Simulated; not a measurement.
**Input and output of a self-consistent single point for KYTe2 (R3m, 4 atoms in the cell) (unnamed code)**

Computed with LDA (PW92), default PAW files made with PBE (plane waves; the unnamed code).

This input was run:

Unnamed-code input:
```yaml
crystal:
  lattice:
    - [2.25442300, 1.30159200, 8.19152400]
    - [-2.25442300, 1.30159200, 8.19152400]
    - [0.00000000, -2.60318300, 8.19152400]
  atoms:
    - { symbol: K, position: [0.50203500, 0.50203500, 0.50203500] }
    - { symbol: Y, position: [0.00000000, 0.00000000, 0.00000000] }
    - { symbol: Te, position: [0.26333900, 0.26333900, 0.26333900] }
    - { symbol: Te, position: [0.73666100, 0.73666100, 0.73666100] }
basis:
  ecutwfc: 30.9 Ry
kpoints:
  mp_grid: { grid: [5, 5, 5] }
hamiltonian:
  xc: lda
  pseudopotentials: { kind: paw }
scf:
  occupations: { method: fermi_dirac, width: 0.0037 Ry }
output:
  forces: true
  eigenvalues: true
  stress: true
```

Output, abridged:

```
WARN dft: RAYON_NUM_THREADS=1 ignored (pool sized by the plan → 1); use --threads N
basis.fft_grid_basis auto: the FFT boxes are laid along the combinations [[1, 0, -1], [0, 1, -1], [0, 0, 1]] of the cell's own vectors, 4.509, 4.509 and 8.595 …
Pseudopotentials: kind: paw
Pseudopotential: K, paw, valence charge 9
Pseudopotential: Y, paw, valence charge 11
Pseudopotential: Te, paw, valence charge 16
Crystal: 4 atoms, lattice volume = 144.220 Å³
Basis set: ecut = 420.4159175005146 eV, 2811 PW (Γ), FFT grids on a1−a3, a2−a3, a3
Bands: 32, of which v1, the nominal top of the filled ones, is band 26 counted from 1 (25 counted from 0)
Symmetry: 6 space group operations
Space group: R3m (ITA 160), of the structure as read, at distance tolerance 5.2e-5 Å
k-points: 19 of 125 (time reversal used)
PAW frozen core: K, regenerated for the run's functional, and the local potential with it
PAW frozen core: Y, regenerated for the run's functional, and the local potential with it
PAW frozen core: Te, regenerated for the run's functional, and the local potential with it
Initial density: superposition of atomic densities (neutral atoms: chi_scale 0, normalization atom), corrected by the library's trained network
Initial wavefunctions: pseudopotential atomic-orbital guess
Eigensolver: davidson
Functional: x = slater, c = lda
SCF iter   1: F=—  HF=-18901.810133 eV  |F-HF|=—  |Δ(HF+E_count)|=         —  Δρ=4.57e-3  dr2=1.30e-2  ethr=1.77e-3  ⟨swp⟩=6.8  Hψ=2582  notcnv=0
all-band conjugate gradients solve this SCF's bands
preconditioner: auto → Resta (q_TF=auto, 2.302 Å⁻¹)
SCF iter   2: F=—  HF=-18901.807620 eV  |F-HF|=—  |Δ(HF+E_count)|=   2.51e-3  Δρ=2.40e-3  dr2=3.56e-3  ethr=2.49e-5  ⟨swp⟩=2.9  Hψ=1341  notcnv=0  defer=1
SCF iter   3: F=—  HF=-18901.807190 eV  |F-HF|=—  |Δ(HF+E_count)|=   4.30e-4  Δρ=3.46e-4  dr2=1.80e-4  ethr=6.84e-6  ⟨swp⟩=2.0  Hψ=1047  notcnv=0  defer=1
SCF iter   4: F=—  HF=-18901.807194 eV  |F-HF|=—  |Δ(HF+E_count)|=   3.79e-6  Δρ=7.49e-5  dr2=1.39e-5  ethr=3.47e-7  ⟨swp⟩=2.0  Hψ=680  notcnv=0  defer=1
SCF iter   5: F=—  HF=-18901.807201 eV  |F-HF|=—  |Δ(HF+E_count)|=   7.31e-6  Δρ=2.23e-5  dr2=1.86e-6  ethr=2.68e-8  ⟨swp⟩=2.0  Hψ=735  notcnv=0  defer=1
SCF iter   6: F=—  HF=-18901.807202 eV  |F-HF|=—  |Δ(HF+E_count)|=   1.13e-7  Δρ=7.91e-6  dr2=2.08e-7  ethr=3.58e-9  ⟨swp⟩=2.3  Hψ=804  notcnv=0  defer=1
SCF iter   7: F=-18901.807202 eV  HF=-18901.807202 eV  |F-HF|=9.46e-11  |Δ(HF+E_count)|=   4.73e-8  Δρ=2.88e-6  dr2=1.47e-8  ethr=1.92e-10  ⟨swp⟩=10.2  Hψ=2782  notcnv=0
SCF 1 converged in 7 iterations: F = -18901.807202 eV  dr2 = 1.47e-8
SCF converged after 7 iterations
Free energy (F): -18901.807202 eV
Harris-Foulkes:  -18901.807202 eV  (|F-HF|=9.46e-11)
Internal energy: -18901.807201 eV  (E = F + TS)
E sigma→0 (E₀):  -18901.807201 eV
Entropy (-TS):   -0.000000 eV (-0.000 meV/atom)
Fermi energy:    6.789277 eV
--- Per-component energies (eV) ---
  E_band       = -808.278113
  E_kinetic    = 920.895741
  E_local      = -4333.259718  (includes V_loc(G=0)·N_el)
  E_nonlocal   = -539.778287
  E_hartree    = 2285.097904
  E_xc         = -552.453621
  E_vxc        = -571.960268  (∫ρ·V_xc dr)
  E_paw        = -12488.293160  (= ΣΔE_a)
  E_vpaw       = -854.371851  (= ΣTr[D̂ρ^β])
  E_aug_tail   = -0.000387  (compensation charges beyond the density's cutoff)
  E_ewald      = -4195.960081
  E_core_change = 1.944408  (= ΣΔE_core)
  E_smearing   = -0.000000  (= −TS)
  E_closure    = 0.000000  (closes the sum)
  Σ components = -18901.807202   (vs F -18901.807202, Δ=0.00e0)
--- Forces (eV/Å), atoms counted from 1 ---
  atom   1  K      0.00000000    -0.00000000    -0.08219921
  atom   2  Y     -0.00000000     0.00000000     0.06013028
  atom   3  Te    -0.00000000     0.00000001     0.27001272
  atom   4  Te     0.00000000    -0.00000001    -0.24794862
  max |Σ_I F_I| component: 4.83e-6 eV/Å
--- Stress (GPa, compression-positive) ---
       -3.040046      -0.000000       0.000000
       -0.000000      -3.040046       0.000000
        0.000000       0.000000      -2.931873
  P = ⅓ Tr σ = -3.0040 GPa (-30.040 kbar)
  The stress holds the Pulay correction. Without it, at fixed plane waves, as pw.x and ABINIT print it: P = -3.0205 GPa
--- Band table (eV; the first three rows and the last of 19) ---
  k-point 0: bands = ["-36.5170", "-29.2504", "-29.2504", "-29.2389", "-29.2386", "-29.2386", "-29.2140", "-29.2140", "-29.2041", "-29.2019", "-29.2019", "-23.4807", "-16.5349", "-16.4893", "-16.4893", "-7.2258", "-7.1607", "-7.1607", "-4.3492", [...]
  k-point 1: bands = ["-36.5164", "-29.2504", "-29.2503", "-29.2388", "-29.2386", "-29.2384", "-29.2139", "-29.2139", "-29.2040", "-29.2020", "-29.2017", "-23.4787", "-16.5297", "-16.5095", "-16.4935", "-7.2105", "-7.2007", "-7.1687", "-4.1392", [...]
  k-point 2: bands = ["-36.5154", "-29.2502", "-29.2501", "-29.2389", "-29.2383", "-29.2381", "-29.2138", "-29.2137", "-29.2038", "-29.2019", "-29.2014", "-23.4756", "-16.5427", "-16.5207", "-16.5003", "-7.2690", "-7.1816", "-7.1786", "-3.7775", [...]
  k-point 18: bands = ["-36.5164", "-29.2504", "-29.2503", "-29.2388", "-29.2386", "-29.2384", "-29.2139", "-29.2139", "-29.2040", "-29.2019", "-29.2017", "-23.4787", "-16.5297", "-16.5095", "-16.4935", "-7.2129", "-7.2008", "-7.1687", "-4.0658", [...]
```

The run converged in 7 iterations.

The starting cell comes from a database of computed structures (which also holds hypothetical and non-ambient phases and stackings), without a prior relaxation at this level. Its lattice was rescaled by up to half a per cent. One atom was moved a little off its site on purpose. Spin-orbit coupling is off. With a pressure of about -3 GPa the cell is away from its equilibrium volume at this level. The unnamed code's pressure includes its estimate of the finite-basis (Pulay) stress.
